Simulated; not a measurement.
# Na: alloy series

Base system: Na in the bcc (W type) structure (space group Im-3m, No. 229; a = 4.2220 Å).

The other end (x = 1) is Li in the bcc (W type) structure (space group Im-3m, No. 229): 21.03 Å³/atom, gap zero.

Li replaces a fraction x of Na; each row is one arrangement (x, atoms in the cell, starting space group or random), fully relaxed.

Level of theory: r2SCAN (PAW, spin-orbit coupling left out).

Notes on the quantities. mixing energy: to 0.01 eV only: unlike meshes or grids.

| change | shortest interatomic distance | mixing energy |
|---|---|---|
| base | 3.656 Å | – |
| x(Li) = 0.25, 4 atoms, Fm-3m | [?] | +0.03 eV/atom |
| x(Li) = 0.25, 4 atoms, R-3m | 3.512 Å | +0.03 eV/atom |
| x(Li) = 0.333, 3 atoms, P-3m1 | [?] | +0.04 eV/atom |
| x(Li) = 0.5, 2 atoms, Pm-3m | [?] | +0.05 eV/atom |
| x(Li) = 0.667, 3 atoms, P-3m1 | 3.226 Å | +0.05 eV/atom |
| x(Li) = 0.75, 4 atoms, P4/mmm | 3.199 Å | +0.04 eV/atom |

Q: Some entries are withheld; estimate them.

A: 
- x(Li) = 0.25, 4 atoms, Fm-3m, shortest interatomic distance: 3.517 Å
- x(Li) = 0.333, 3 atoms, P-3m1, shortest interatomic distance: 3.458 Å
- x(Li) = 0.5, 2 atoms, Pm-3m, shortest interatomic distance: 3.369 Å

These are small ordered cells, not random alloys; other orderings at the same x differ. No phonon test of stability was made.
